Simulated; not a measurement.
Pressure series in KNbO3

The reference is KNbO3 in the cubic perovskite structure (space group Pm-3m, No. 221).

```xyz
5
Lattice="4.0264 0.0000 0.0000 0.0000 4.0264 0.0000 0.0000 0.0000 4.0264" Properties=species:S:1:pos:R:3 pbc="T T T"
K      0.0000     0.0000     0.0000
Nb     2.0132     2.0132     2.0132
O      0.0000     2.0132     2.0132
O      2.0132     2.0132     0.0000
O      2.0132     0.0000     2.0132
```

Cell and atoms are relaxed at each pressure.

The values are results of PBE/PAW, no spin-orbit coupling, not measurements.

```
change            band gap  smallest direct gap     density
----------------  --------  -------------------  ----------
base               1.53 eV              2.18 eV  4.58 g/cm³
pressure −2 GPa          ?                    ?           ?
pressure −1 GPa    1.52 eV              2.17 eV  4.55 g/cm³
pressure 7 GPa     1.60 eV              2.25 eV  4.75 g/cm³
pressure 15 GPa    1.68 eV              2.31 eV  4.92 g/cm³
pressure 30 GPa    1.78 eV              2.37 eV  5.21 g/cm³
pressure 50 GPa    1.89 eV              2.40 eV  5.52 g/cm³
pressure 75 GPa    1.99 eV              2.37 eV  5.86 g/cm³
pressure 100 GPa   2.06 eV              2.30 eV  6.16 g/cm³
```

Problem. Complete the table.

Solution. 
- pressure −2 GPa, band gap: 1.51 eV
- pressure −2 GPa, smallest direct gap: 2.16 eV
- pressure −2 GPa, density: 4.53 g/cm³

Load acts through the strain it causes; cell and atoms are relaxed under it. No phonon test of stability was made. No other phases were tried under pressure. Many cubic perovskites are stable only at high temperature; tilts and polar distortions were not tested. This is not the structure that KNbO3 has at room temperature and ambient pressure.
